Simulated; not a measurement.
A thermal frame of free sheet of monolayer GaSe, cell Ga18Se18, with vacuum along z, from MD with PBE, large-core Se at 540 K. Level of theory: PBE, large-core Se (plane waves, PAW).

```json
{
 "plane_wave_cutoff": "420 eV",
 "k-points": "2x2x1 mesh shifted by half a step in the plane",
 "Fermi-Dirac width": "0.050 eV",
 "spin": "not polarised; no spin-orbit coupling"
}
```

A check of the k-sampling: on the last frame of the same run a denser mesh moved the PBE, large-core Se forces by 0.002 eV/Å rms and the free energy by 1 meV/atom.

```yaml
crystal:
  lattice:
    - [11.44254, 0.00000, 0.00000]
    - [-5.72127, 9.90954, 0.00000]
    - [0.00000, 0.00000, 17.81267]
  atoms:
    - { symbol: Ga, position: [0.11164, 0.19505, 0.58780] }
    - { symbol: Ga, position: [0.10835, 0.18805, 0.43903] }
    - { symbol: Se, position: [0.22274, 0.09061, 0.65241] }
    - { symbol: Se, position: [0.24185, 0.10191, 0.36544] }
    - { symbol: Ga, position: [0.12816, 0.55902, 0.56613] }
    - { symbol: Ga, position: [0.12132, 0.51780, 0.42878] }
    - { symbol: Se, position: [0.22324, 0.41911, 0.64450] }
    - { symbol: Se, position: [0.23338, 0.40748, 0.36366] }
    - { symbol: Ga, position: [0.11199, 0.87400, 0.57518] }
    - { symbol: Ga, position: [0.13358, 0.88274, 0.42911] }
    - { symbol: Se, position: [0.21698, 0.75537, 0.63615] }
    - { symbol: Se, position: [0.23413, 0.75358, 0.36838] }
    - { symbol: Ga, position: [0.45610, 0.18847, 0.57889] }
    - { symbol: Ga, position: [0.44469, 0.17754, 0.44438] }
    - { symbol: Se, position: [0.58069, 0.08581, 0.64627] }
    - { symbol: Se, position: [0.57757, 0.10290, 0.37455] }
    - { symbol: Ga, position: [0.43951, 0.52747, 0.58483] }
    - { symbol: Ga, position: [0.45675, 0.50988, 0.44190] }
    - { symbol: Se, position: [0.56475, 0.42820, 0.63425] }
    - { symbol: Se, position: [0.57270, 0.41877, 0.36836] }
    - { symbol: Ga, position: [0.44425, 0.85740, 0.56846] }
    - { symbol: Ga, position: [0.46779, 0.87325, 0.42946] }
    - { symbol: Se, position: [0.56212, 0.76374, 0.63277] }
    - { symbol: Se, position: [0.57844, 0.73897, 0.37475] }
    - { symbol: Ga, position: [0.79320, 0.22053, 0.58722] }
    - { symbol: Ga, position: [0.78987, 0.19539, 0.44355] }
    - { symbol: Se, position: [0.88842, 0.10215, 0.65784] }
    - { symbol: Se, position: [0.90750, 0.09831, 0.35930] }
    - { symbol: Ga, position: [0.79105, 0.56070, 0.57776] }
    - { symbol: Ga, position: [0.79831, 0.54347, 0.44336] }
    - { symbol: Se, position: [0.90319, 0.43961, 0.63959] }
    - { symbol: Se, position: [0.88714, 0.42070, 0.37761] }
    - { symbol: Ga, position: [0.78920, 0.90747, 0.58581] }
    - { symbol: Ga, position: [0.78023, 0.87375, 0.44701] }
    - { symbol: Se, position: [0.89813, 0.77208, 0.65347] }
    - { symbol: Se, position: [0.90233, 0.76727, 0.37617] }
```

Task: Give the forces on atoms 1, 4, 5, 6, 7, 11, 16, 18, 21, 24, 25, 26, 27, 32, 33, 36 (eV/Å).

Result: 
| atom | Fx Fy Fz |
|---|---|
| Ga1 | -0.070 0.028 -0.949 |
| Se4 | 0.049 -0.231 0.323 |
| Ga5 | 0.157 -1.806 -0.264 |
| Ga6 | 0.009 0.419 -0.144 |
| Se7 | -0.635 0.591 0.172 |
| Se11 | 0.752 1.038 0.748 |
| Se16 | 0.005 -0.758 -0.449 |
| Ga18 | -0.644 0.283 0.142 |
| Ga21 | -0.305 0.715 -0.032 |
| Se24 | -1.013 0.479 0.175 |
| Ga25 | 0.343 -0.313 -1.352 |
| Ga26 | 0.601 0.310 0.248 |
| Se27 | 0.660 0.783 0.546 |
| Se32 | 0.739 -0.023 -0.210 |
| Ga33 | 0.867 -1.315 -0.789 |
| Se36 | -0.136 -0.029 0.226 |
